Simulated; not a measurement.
A structure of La(Sc,Lu)O3 alloy cell La4Lu3ScO12 (GdFeO3-type perovskite start) off equilibrium:

```xyz
20
Lattice="-0.0004 0.0019 5.8040 5.9728 0.0055 -0.0005 0.0077 8.3281 0.0027" Properties=species:S:1:pos:R:3 pbc="T T T"
La     3.2610     2.0516     0.0842
La     2.7191     6.2839     5.7220
La     5.6897     6.2838     2.9842
La     0.2903     2.0517     2.8220
Lu     0.0000    -0.0001     0.0000
Sc     2.9862     0.0036     2.9018
Lu     2.9900     4.1677     2.9031
Lu     0.0039     4.1640     0.0013
O      1.8286     3.6266     1.1168
O      4.1515     4.7090     4.6894
O      1.1653     4.6955     4.0154
O      4.8148     3.6401     1.7908
O      4.7506     0.5008     1.7775
O      1.2294     7.8348     4.0286
O      4.1682     7.8412     4.6234
O      1.8119     0.4944     1.1828
O      5.6699     2.0849     5.1326
O      0.3102     6.2506     0.6735
O      3.2866     6.2897     2.2428
O      2.6935     2.0458     3.5634
```

Calculation: PBE (plane waves to 420 eV, PAW). Spin–orbit coupling is left out. Its k-point mesh 4×4×3, Fermi–Dirac width 0.01 eV.

Q: What forces act on the atoms (eV/Å, in the order given), and what is the pressure?

A: 
```json
[
 {"atom": "La1", "Fx": "0.041", "Fy": "0.005", "Fz": "-0.048"},
 {"atom": "La2", "Fx": "-0.041", "Fy": "-0.005", "Fz": "0.048"},
 {"atom": "La3", "Fx": "-0.032", "Fy": "-0.022", "Fz": "-0.087"},
 {"atom": "La4", "Fx": "0.032", "Fy": "0.021", "Fz": "0.087"},
 {"atom": "Lu5", "Fx": "0.000", "Fy": "0.001", "Fz": "0.000"},
 {"atom": "Sc6", "Fx": "0.000", "Fy": "0.000", "Fz": "0.000"},
 {"atom": "Lu7", "Fx": "0.000", "Fy": "0.001", "Fz": "0.000"},
 {"atom": "Lu8", "Fx": "0.000", "Fy": "0.001", "Fz": "0.000"},
 {"atom": "O9", "Fx": "0.051", "Fy": "-0.066", "Fz": "0.000"},
 {"atom": "O10", "Fx": "-0.051", "Fy": "0.066", "Fz": "0.000"},
 {"atom": "O11", "Fx": "-0.052", "Fy": "0.047", "Fz": "0.010"},
 {"atom": "O12", "Fx": "0.052", "Fy": "-0.047", "Fz": "-0.010"},
 {"atom": "O13", "Fx": "-0.131", "Fy": "-0.029", "Fz": "0.095"},
 {"atom": "O14", "Fx": "0.131", "Fy": "0.029", "Fz": "-0.095"},
 {"atom": "O15", "Fx": "-0.193", "Fy": "0.014", "Fz": "-0.197"},
 {"atom": "O16", "Fx": "0.193", "Fy": "-0.014", "Fz": "0.198"},
 {"atom": "O17", "Fx": "0.029", "Fy": "-0.015", "Fz": "-0.158"},
 {"atom": "O18", "Fx": "-0.029", "Fy": "0.015", "Fz": "0.158"},
 {"atom": "O19", "Fx": "-0.044", "Fy": "0.227", "Fz": "-0.069"},
 {"atom": "O20", "Fx": "0.045", "Fy": "-0.227", "Fz": "0.069"}
]
```

Pressure: 1.49 GPa.
